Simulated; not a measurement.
## One structure in several materials: (110) film, 3 layers, bare

Computed with PBE (plane waves to 420 eV, PAW).

Model cells with vacuum, each cut from its own PBE crystal and relaxed in the symmetry of the start; in-plane lattice held, smallest surface cell. Spin was allowed only where a name says so.

Scalar-relativistic, no spin-orbit coupling.

| material | gap (eV) |
|---|---|
| CdS (zinc blende, the less common polytype) | 1.74 |
| GaN (zinc blende, the less common polytype) | ? |
| GaSb (zinc blende) | 0.12 |
| InSb (zinc blende) | ? |
| InP (zinc blende) | 0.74 |

Task: Fill in the missing entries.

Result: 
- GaN (zinc blende, the less common polytype), gap (eV): 1.21
- InSb (zinc blende), gap (eV): 0.34
